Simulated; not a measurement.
**Zr, response to strain**

The reference is Zr in the hcp (Mg type) structure (space group P6_3/mmc, No. 194; relaxed with 0.1 eV smearing).

```
CELL_PARAMETERS angstrom
      3.23041     0.00000     0.00000
     -1.61520     2.79762     0.00000
      0.00000     0.00000     5.17879
ATOMIC_POSITIONS crystal
  Zr 0.33333 0.66667 0.75000
  Zr 0.66667 0.33333 0.25000
```

Cartesian axes are those of the cell as printed.

Strains are applied to the cell and any free atomic positions relax; under biaxial strain the out-of-plane vector relaxes too; under stress the whole cell relaxes.

Computed with PBE (PAW; 420 eV plane waves; without spin-orbit coupling).

Notes on the quantities. pressure: mean of the normal stresses, compression positive.

```tsv
change	space group	pressure	shortest interatomic distance
base	P6_3/mmc (No. 194)	0.0 GPa	3.191 Å
biaxial strain −2.47 %, plane normal [001], relaxed out of plane	P6_3/mmc (No. 194)	2.5 GPa	3.151 Å
biaxial strain +0.90 %, plane normal [001], relaxed out of plane	P6_3/mmc (No. 194)	-0.9 GPa	3.186 Å
biaxial strain +4.99 %, plane normal [001], relaxed out of plane	P6_3/mmc (No. 194)	-4.5 GPa	3.168 Å
isotropic strain −0.77 %	P6_3/mmc (No. 194)	2.2 GPa	3.167 Å
uniaxial strain ε_yy = +4.80 %	Cmcm (No. 63)	-4.0 GPa	3.189 Å
tensor shear ε_xy = +1.41 %	P2_1/m (No. 11)	0.0 GPa	3.171 Å
tensor shear ε_xz = −0.76 %	C2/c (No. 15)	0.0 GPa	3.171 Å
uniaxial stress, 0.5 GPa compression along x	Cmcm (No. 63)	–	3.186 Å
tensor shear ε_yz = −1.20 %	C2/m (No. 12)	0.0 GPa	3.155 Å
```

Beyond what the load breaks, stability against distortions was not tested. The final runs are not spin-polarised.
